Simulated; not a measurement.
# A worked fit of the energy of slabs against their depth, with one run withheld: a (110) slab of CsCl (cut from a parent of space group no. 221; 6 atoms in the cell)

```
CELL_PARAMETERS angstrom
      4.14060     0.00000     0.00000
      0.00000     5.85569     0.00000
      0.00000     0.00000    19.85571
ATOMIC_POSITIONS crystal
  Cs 0.00000 0.25000 0.35254
  Cl 0.50000 0.75000 0.35254
  Cs 0.00000 0.75000 0.50000
  Cl 0.50000 0.25000 0.50000
  Cs 0.00000 0.25000 0.64746
  Cl 0.50000 0.75000 0.64746
```
(The smallest cell of the table.)

Level of theory: PBE (plane waves, PAW).

Base settings: basis.ecutwfc = 420 eV; kpoints.mp_grid.grid = 5 3 1; hamiltonian.xc = pbe; hamiltonian.pseudopotentials = {kind: paw} (the program's default PAW files); scf.occupations.method = fermi_dirac; scf.occupations.width = 0.02 eV.

The starting cell has typed, rounded lattice constants, without a prior relaxation at this level. The slab is cut from that crystal, and its faces are unrelaxed. Its lattice was rescaled by up to half a per cent. Spin polarisation is off, though cut faces can carry moments; a gap of a slab can lie between surface states.

Deep slabs follow E = 2Aγ + N·e, so a straight line through E against N gives the surface energy without a separate bulk run; a round N·e is taken off to keep the numbers short. The area A is 24.246 Å².

```
atoms N  E − N·(-3377.043 eV) (eV)
-------  -------------------------
6                           0.2802
8                           0.2381
10                          0.1982
12                          0.1579
14                               ?
16                          0.0775
20                         -0.0029
```

Problem. Fit the line to the 6 rows given and predict the withheld one.

Solution. Means: x̄ = 12.000, ȳ = 0.15817. Σ(x − x̄)(y − ȳ) = -2.743 and Σ(x − x̄)² = 136.0, so b = -0.02017 and a = ȳ − b·x̄ = 0.40021; γ = a/2A = 0.132 J/m² (unrelaxed) and e = -3377.0632 eV per atom. The largest residual of the fitted rows is 0.0010. At x = 14 the line gives 0.1178 eV. The run gave 0.1177 eV, a miss of 0.0001 eV. The table is a window of a longer ladder. The rows were chosen because the form fits them, the withheld one included, so this shows the method and is no test of the form.

Left out of this page: 2 runs of the series outside the window shown, repeating another row's setting, or not comparable.

Keys are those of the program.
